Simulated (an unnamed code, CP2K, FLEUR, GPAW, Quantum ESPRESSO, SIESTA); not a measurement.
## a (100) slab of Te2Pt (cut from a parent of space group no. 164; 6 atoms in the cell) computed with different codes at matched settings

Self-consistent single point.

```
PtTe2
1.0
    4.04697     0.00000     0.00000
    0.00000     5.47844     0.00000
    0.00000     0.00000    15.84130
Te Pt
4 2
Direct
  0.26812   0.74981   0.38847
  0.76821   0.25150   0.31510
  0.75237   0.74870   0.60781
  0.25182   0.24366   0.53992
  0.76944   0.00589   0.46349
  0.24005   0.00043   0.68521
```

All programs got the same cell, k-point mesh and kind of occupations (in the unnamed code's words: kpoints.mp_grid.grid = 4 3 1; scf.occupations.method = fermi_dirac; scf.occupations.width = 0.05 eV); potentials, basis and cutoffs are each program's usual ones.

| code | model | largest force (eV/Å) | cutoff |
|---|---|---|---|
| unnamed code | PBE, PAW files | 1.947 | default |
| GPAW | PBE, GPAW PAW datasets PBE (gpaw-data 1.0.1) | 1.983 | 550 eV |
| Quantum ESPRESSO | PBE, GBRV 1.5 ultrasoft (PBE) pseudopotentials | 1.757 | 40 Ry |
| FLEUR | PBE, all-electron FLAPW (FLEUR, film geometry), scalar-relativistic valence | 1.940 | Kmax 3.5 1/bohr |
| CP2K | PBE, GPW, DZVP-MOLOPT-SR-GTH basis, GTH-PBE potentials (GTH_POTENTIALS) | 1.609 | grid 500 Ry |
| SIESTA | GGA PBE, numerical atomic orbitals DZP, PseudoDojo PBE standard norm-conserving potentials (rewritten from UPF to PSML) | 1.799 | grid 300 Ry |

Size of the force on each atom (eV/Å):

| code | Te1 | Te2 | Te3 | Te4 | Pt5 | Pt6 |
|---|---|---|---|---|---|---|
| unnamed code | 0.706 | 0.524 | 1.506 | 0.847 | 0.452 | 1.947 |
| GPAW | 0.672 | 0.572 | 1.504 | 0.786 | 0.450 | 1.983 |
| Quantum ESPRESSO | 0.805 | 0.462 | 1.414 | 1.056 | 0.511 | 1.757 |
| FLEUR | 0.687 | 0.540 | 1.510 | 0.827 | 0.445 | 1.940 |
| CP2K | 0.873 | 0.356 | 1.414 | 1.252 | 0.514 | 1.609 |
| SIESTA | 0.943 | 0.521 | 1.427 | 1.245 | 0.563 | 1.799 |

The spread over the programs that give each value: largest force within 0.374 eV/Å.

The starting cell comes from a database of computed structures (which also holds hypothetical and non-ambient phases and stackings), without a prior relaxation at this level. The slab is cut from that crystal, and its faces are unrelaxed. Its atoms were displaced at random. On the unnamed code's run: Spin-orbit coupling is off. Spin polarisation is off. The two faces of this cut differ, and no dipole correction was used. In the base run, forces exceed 1 eV/Å. Without a gap this mesh is coarse (it stands for a supercell whose shortest in-plane vector is 16 Å).

### Question
Why do the programs differ, and what cannot be compared?

### Answer
Differences of this kind can come from the potentials, where these differ, and from what each basis and cutoff leave unconverged. The valence holds different numbers of electrons (unnamed code 100, GPAW 56, Quantum ESPRESSO 56, FLEUR 96, CP2K 60, SIESTA 100). The zero of total energies and Fermi levels follows the potentials and each program's conventions, so they are not compared here. CP2K and SIESTA use small atom-centred bases, whose incompleteness enters pressures, forces and empty levels differently from a plane-wave cutoff. FLEUR treats all electrons, but the usual bases taken here (sphere radii, linearisation, local orbitals, empty states) were not tested for convergence, so the values are no reference for the others.

Left out of this page: ABINIT (stopped by limits of time or memory).

Keys are those of the unnamed code.
